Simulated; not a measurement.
Consider AlAs in the zinc blende structure (space group F-43m, No. 216; a = 5.677 Å). Axes: x, y, z lie along the cube axes.

Method: r2SCAN, no spin-orbit coupling, earlier PAW set.

Before the change:

| Quantity | Result |
|---|---|
| Volume per atom | 22.86 Å³ |
| Smallest direct gap | 2.63 eV |
| Band gap | 1.81 eV |
| Electron mass | 0.82 mₑ along k, 0.24 mₑ across (at X) |

Perturbation: uniaxial stress, 3 GPa tension along z, with the cell and atoms free to relax against it.

Question: Predict the new volume per atom.

Answer: The volume per atom increases by 0.30 Å³ to 23.16 Å³.

Question: What happens to the smallest direct gap?

Answer: The smallest direct gap shrinks by 0.21 eV, from 2.63 eV to 2.42 eV.

Question: Estimate the effect on the band gap.

Answer: The band gap falls by 0.136 eV (1.81 eV → 1.68 eV).

Question: How does this affect the electron mass?

Answer: The electron mass goes from 0.82 mₑ along k, 0.24 mₑ across (at X) to 0.86 mₑ along k, 0.25 mₑ across (at X).

Question: Estimate the effect on the secant Young's modulus along z.

Answer: The secant Young's modulus along z is 87 GPa.

Load acts through the strain it causes; cell and atoms are relaxed under it. Masses are band curvatures over ±0.01 Å⁻¹ around the edge. Along k means along the line from Γ to the band edge. Stability under load was not tested beyond the relaxation.
